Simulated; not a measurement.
Start of a relaxation of (SiC)3/(AlN)7 wurtzite (10-10) superlattice on SiC (SiC held in this type, which need not be the stable form):

```yaml
crystal:
  lattice:
    - [3.09193, 0.00000, 0.00000]
    - [0.00000, 5.07423, 0.00000]
    - [0.00000, 0.00000, 27.03811]
  atoms:
    - { symbol: Si, position: [0.00000, 0.00000, 0.00000] }
    - { symbol: C, position: [0.00000, 0.37600, 0.00000] }
    - { symbol: Si, position: [0.50000, 0.50000, 0.03301] }
    - { symbol: C, position: [0.50000, 0.87600, 0.03301] }
    - { symbol: Si, position: [0.50000, 0.00000, 0.09903] }
    - { symbol: C, position: [0.50000, 0.37600, 0.09903] }
    - { symbol: Si, position: [0.00000, 0.50000, 0.13204] }
    - { symbol: C, position: [0.00000, 0.87600, 0.13204] }
    - { symbol: Si, position: [0.00000, 0.00000, 0.19807] }
    - { symbol: C, position: [0.00000, 0.37600, 0.19807] }
    - { symbol: Si, position: [0.50000, 0.50000, 0.23108] }
    - { symbol: C, position: [0.50000, 0.87600, 0.23108] }
    - { symbol: Al, position: [0.50000, 0.00000, 0.29756] }
    - { symbol: N, position: [0.50000, 0.37600, 0.29756] }
    - { symbol: Al, position: [0.00000, 0.50000, 0.33103] }
    - { symbol: N, position: [0.00000, 0.87600, 0.33103] }
    - { symbol: Al, position: [0.00000, 0.00000, 0.39797] }
    - { symbol: N, position: [0.00000, 0.37600, 0.39797] }
    - { symbol: Al, position: [0.50000, 0.50000, 0.43145] }
    - { symbol: N, position: [0.50000, 0.87600, 0.43145] }
    - { symbol: Al, position: [0.50000, 0.00000, 0.49839] }
    - { symbol: N, position: [0.50000, 0.37600, 0.49839] }
    - { symbol: Al, position: [0.00000, 0.50000, 0.53186] }
    - { symbol: N, position: [0.00000, 0.87600, 0.53186] }
    - { symbol: Al, position: [0.00000, 0.00000, 0.59880] }
    - { symbol: N, position: [0.00000, 0.37600, 0.59880] }
    - { symbol: Al, position: [0.50000, 0.50000, 0.63227] }
    - { symbol: N, position: [0.50000, 0.87600, 0.63227] }
    - { symbol: Al, position: [0.50000, 0.00000, 0.69922] }
    - { symbol: N, position: [0.50000, 0.37600, 0.69922] }
    - { symbol: Al, position: [0.00000, 0.50000, 0.73269] }
    - { symbol: N, position: [0.00000, 0.87600, 0.73269] }
    - { symbol: Al, position: [0.00000, 0.00000, 0.79963] }
    - { symbol: N, position: [0.00000, 0.37600, 0.79963] }
    - { symbol: Al, position: [0.50000, 0.50000, 0.83310] }
    - { symbol: N, position: [0.50000, 0.87600, 0.83310] }
    - { symbol: Al, position: [0.50000, 0.00000, 0.90005] }
    - { symbol: N, position: [0.50000, 0.37600, 0.90005] }
    - { symbol: Al, position: [0.00000, 0.50000, 0.93352] }
    - { symbol: N, position: [0.00000, 0.87600, 0.93352] }
```

Computed with PBE (plane waves to 420 eV, PAW). Scalar-relativistic, without spin–orbit coupling. Its k-point mesh 8×5×1, Fermi–Dirac width 0.01 eV.

Held fixed: cell quantities a, b, angles; free forces relaxed under 0.02 eV/Å.

Problem. What does it relax into, and how much energy is released?

Solution. The energy falls by 0.308 eV, and the end has space group Pmn2_1, which the start had and the run cannot lower.

```yaml
crystal:
  lattice:
    - [3.09193, 0.00000, 0.00000]
    - [0.00000, 5.07423, 0.00000]
    - [0.00000, 0.00000, 27.03323]
  atoms:
    - { symbol: Si, position: [0.00000, 0.99047, 0.00009] }
    - { symbol: C, position: [0.00000, 0.35913, 0.00194] }
    - { symbol: Si, position: [0.50000, 0.48265, 0.03368] }
    - { symbol: C, position: [0.50000, 0.85965, 0.03162] }
    - { symbol: Si, position: [0.50000, 0.98537, 0.09838] }
    - { symbol: C, position: [0.50000, 0.36110, 0.10013] }
    - { symbol: Si, position: [0.00000, 0.48537, 0.13270] }
    - { symbol: C, position: [0.00000, 0.86110, 0.13095] }
    - { symbol: Si, position: [0.00000, 0.98265, 0.19740] }
    - { symbol: C, position: [0.00000, 0.35965, 0.19946] }
    - { symbol: Si, position: [0.50000, 0.49047, 0.23099] }
    - { symbol: C, position: [0.50000, 0.85913, 0.22913] }
    - { symbol: Al, position: [0.50000, 0.99861, 0.29728] }
    - { symbol: N, position: [0.50000, 0.38309, 0.29568] }
    - { symbol: Al, position: [0.00000, 0.50709, 0.33042] }
    - { symbol: N, position: [0.00000, 0.88366, 0.33229] }
    - { symbol: Al, position: [0.00000, 0.00504, 0.39823] }
    - { symbol: N, position: [0.00000, 0.38410, 0.39698] }
    - { symbol: Al, position: [0.50000, 0.50586, 0.43117] }
    - { symbol: N, position: [0.50000, 0.88427, 0.43208] }
    - { symbol: Al, position: [0.50000, 0.00553, 0.49850] }
    - { symbol: N, position: [0.50000, 0.38434, 0.49785] }
    - { symbol: Al, position: [0.00000, 0.50569, 0.53177] }
    - { symbol: N, position: [0.00000, 0.88434, 0.53229] }
    - { symbol: Al, position: [0.00000, 0.00566, 0.59885] }
    - { symbol: N, position: [0.00000, 0.38436, 0.59840] }
    - { symbol: Al, position: [0.50000, 0.50566, 0.63222] }
    - { symbol: N, position: [0.50000, 0.88436, 0.63268] }
    - { symbol: Al, position: [0.50000, 0.00569, 0.69931] }
    - { symbol: N, position: [0.50000, 0.38434, 0.69878] }
    - { symbol: Al, position: [0.00000, 0.50553, 0.73257] }
    - { symbol: N, position: [0.00000, 0.88434, 0.73323] }
    - { symbol: Al, position: [0.00000, 0.00586, 0.79991] }
    - { symbol: N, position: [0.00000, 0.38427, 0.79900] }
    - { symbol: Al, position: [0.50000, 0.50504, 0.83285] }
    - { symbol: N, position: [0.50000, 0.88410, 0.83409] }
    - { symbol: Al, position: [0.50000, 0.00709, 0.90066] }
    - { symbol: N, position: [0.50000, 0.38366, 0.89878] }
    - { symbol: Al, position: [0.00000, 0.49861, 0.93379] }
    - { symbol: N, position: [0.00000, 0.88309, 0.93540] }
```
